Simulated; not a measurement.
A structure of cubic HfO2 (1 1 1) on wurtzite GaN (1 0 0) (film strained to the substrate, started from cuts of the bulks and a machine-learned relaxation) off equilibrium:

```
CELL_PARAMETERS angstrom
      6.15213     0.00000    -0.05222
     -3.36748     5.48584    -0.00628
     -0.74284    -0.17196    27.09329
ATOMIC_POSITIONS crystal
  Ga 0.54015 0.39612 0.04214
  Ga 0.43715 0.83467 0.04341
  Ga 0.97199 0.59716 0.10229
  Ga 0.96524 0.09333 0.09747
  N  0.87733 0.54483 0.03395
  N  0.78551 0.99121 0.03677
  N  0.35332 0.29201 0.10253
  N  0.34439 0.78692 0.10980
  Ga 0.49208 0.60603 0.13954
  Ga 0.49138 0.11272 0.13932
  Ga 0.00447 0.86458 0.20617
  Ga 0.00419 0.36148 0.20594
  N  0.86469 0.79519 0.13851
  N  0.86382 0.28962 0.13821
  N  0.38113 0.55029 0.20758
  N  0.38108 0.05297 0.20748
  Ga 0.51391 0.86695 0.24122
  Ga 0.51506 0.36727 0.24131
  Ga 0.02691 0.12554 0.30967
  Ga 0.03358 0.62681 0.30837
  N  0.88871 0.05469 0.24098
  N  0.89055 0.55496 0.24031
  N  0.40920 0.81271 0.30985
  N  0.40302 0.30917 0.30925
  Ga 0.54167 0.13083 0.34352
  Ga 0.53577 0.62038 0.34391
  Ga 0.05522 0.40527 0.41316
  Ga 0.05309 0.88300 0.41022
  N  0.91652 0.32317 0.34334
  N  0.91151 0.81200 0.34217
  N  0.43192 0.07153 0.41110
  N  0.42953 0.55690 0.41253
  Ga 0.53467 0.36240 0.45528
  Ga 0.56858 0.87815 0.44012
  Ga 0.24424 0.85170 0.50643
  Ga 0.96699 0.09873 0.50838
  N  0.95810 0.60154 0.45340
  N  0.93044 0.08167 0.43667
  N  0.32404 0.18563 0.51265
  N  0.57192 0.87023 0.51153
  Hf 0.57112 0.83245 0.59208
  Hf 0.30443 0.20720 0.61341
  Hf 0.93235 0.54674 0.62321
  Hf 0.94298 0.83003 0.72641
  Hf 0.64303 0.13994 0.71243
  Hf 0.30318 0.51758 0.71496
  Hf 0.35620 0.92656 0.82288
  Hf 0.99079 0.25893 0.84113
  Hf 0.65859 0.61754 0.83798
  Hf 0.75058 0.93988 0.95898
  Hf 0.35774 0.19709 0.92569
  Hf 0.99059 0.58028 0.94479
  O  0.19597 0.74910 0.57232
  O  0.95014 0.07275 0.57774
  O  0.62842 0.54994 0.59167
  O  0.07099 0.88445 0.65248
  O  0.62650 0.16177 0.62230
  O  0.22001 0.46900 0.63634
  O  0.62422 0.83295 0.68171
  O  0.44155 0.30247 0.68657
  O  0.93157 0.50019 0.69972
  O  0.30259 0.86612 0.74113
  O  0.01472 0.17582 0.73251
  O  0.61000 0.58831 0.76127
  O  0.00319 0.88019 0.80571
  O  0.69212 0.18291 0.78954
  O  0.27408 0.57784 0.81212
  O  0.68271 0.92495 0.86540
  O  0.35331 0.25852 0.85013
  O  0.85465 0.46304 0.86779
  O  0.24888 0.86405 0.89495
  O  0.07477 0.28942 0.91926
  O  0.64845 0.59493 0.92820
  O  0.08291 0.94537 0.96958
  O  0.66768 0.21433 0.95645
  O  0.34814 0.69699 0.98164
```

The numbers are results of PBE (plane waves to 420 eV, PAW), not measurements. Spin–orbit coupling is left out; the runs are not spin-polarised. Its k-point mesh 5×4×1, Fermi–Dirac width 0.05 eV.

**Question.** What forces act on the atoms (eV/Å, in the order given), and what is the pressure?

**Answer.** 
| atom | Fx | Fy | Fz |
|---|---|---|---|
| Ga1 | 0.265 | -0.008 | 0.562 |
| Ga2 | 0.254 | 0.174 | 0.236 |
| Ga3 | 0.104 | 0.162 | 0.915 |
| Ga4 | -0.104 | 0.002 | 0.655 |
| N5 | 0.021 | -0.134 | -0.828 |
| N6 | -0.145 | 0.017 | -0.515 |
| N7 | -0.232 | -0.077 | -0.805 |
| N8 | -0.300 | -0.174 | -0.541 |
| Ga9 | -0.134 | 0.312 | 0.528 |
| Ga10 | 0.244 | -0.266 | 0.477 |
| Ga11 | -0.033 | -0.054 | 0.270 |
| Ga12 | -0.050 | -0.010 | 0.265 |
| N13 | -0.049 | -0.002 | -0.477 |
| N14 | -0.010 | -0.030 | -0.508 |
| N15 | 0.021 | -0.062 | -0.410 |
| N16 | -0.049 | 0.083 | -0.386 |
| Ga17 | 0.069 | 0.020 | 0.191 |
| Ga18 | -0.001 | 0.015 | 0.334 |
| Ga19 | 0.080 | -0.034 | 0.211 |
| Ga20 | -0.130 | -0.032 | 0.091 |
| N21 | 0.015 | 0.042 | -0.141 |
| N22 | 0.046 | 0.040 | -0.255 |
| N23 | 0.034 | -0.002 | -0.133 |
| N24 | 0.023 | 0.006 | -0.208 |
| Ga25 | -0.040 | 0.042 | 0.056 |
| Ga26 | 0.099 | -0.062 | 0.044 |
| Ga27 | 0.210 | -0.263 | -0.138 |
| Ga28 | -0.200 | 0.336 | -0.200 |
| N29 | -0.027 | 0.134 | -0.052 |
| N30 | 0.033 | 0.021 | -0.034 |
| N31 | -0.004 | -0.129 | 0.137 |
| N32 | -0.064 | 0.001 | -0.006 |
| Ga33 | 0.052 | 0.224 | -0.062 |
| Ga34 | 0.056 | 0.010 | -0.317 |
| Ga35 | -0.037 | -0.169 | -0.152 |
| Ga36 | 0.133 | -0.187 | -0.191 |
| N37 | -0.139 | -0.181 | 0.241 |
| N38 | -0.018 | 0.069 | 0.014 |
| N39 | -0.107 | 0.093 | 0.327 |
| N40 | 0.107 | 0.108 | 0.309 |
| Hf41 | 0.001 | -0.012 | -0.091 |
| Hf42 | 0.009 | 0.018 | -0.356 |
| Hf43 | -0.077 | -0.053 | -0.322 |
| Hf44 | 0.001 | -0.087 | -0.321 |
| Hf45 | 0.082 | -0.056 | -0.235 |
| Hf46 | 0.028 | -0.001 | -0.260 |
| Hf47 | 0.125 | 0.112 | -0.569 |
| Hf48 | -0.098 | -0.024 | -0.479 |
| Hf49 | -0.102 | 0.138 | -0.611 |
| Hf50 | -0.085 | 0.234 | -0.197 |
| Hf51 | -0.118 | -0.081 | -0.458 |
| Hf52 | 0.056 | -0.181 | -0.037 |
| O53 | -0.231 | -0.115 | 0.018 |
| O54 | 0.061 | 0.174 | 0.012 |
| O55 | 0.061 | -0.053 | -0.033 |
| O56 | -0.059 | -0.051 | 0.210 |
| O57 | 0.055 | -0.029 | 0.217 |
| O58 | -0.007 | 0.104 | 0.008 |
| O59 | 0.104 | -0.047 | 0.009 |
| O60 | -0.088 | 0.049 | 0.217 |
| O61 | 0.025 | 0.033 | 0.243 |
| O62 | -0.002 | 0.065 | 0.249 |
| O63 | -0.111 | -0.045 | 0.202 |
| O64 | 0.084 | -0.035 | 0.217 |
| O65 | 0.031 | -0.025 | 0.178 |
| O66 | -0.088 | 0.030 | 0.143 |
| O67 | 0.049 | 0.075 | 0.188 |
| O68 | -0.002 | -0.077 | 0.284 |
| O69 | 0.052 | -0.098 | 0.122 |
| O70 | 0.163 | -0.066 | 0.194 |
| O71 | 0.003 | -0.084 | 0.408 |
| O72 | -0.010 | 0.035 | 0.339 |
| O73 | -0.101 | 0.015 | 0.202 |
| O74 | 0.271 | 0.334 | 0.406 |
| O75 | -0.064 | 0.032 | 0.206 |
| O76 | -0.013 | -0.268 | 0.194 |

Pressure: 2.91 GPa.
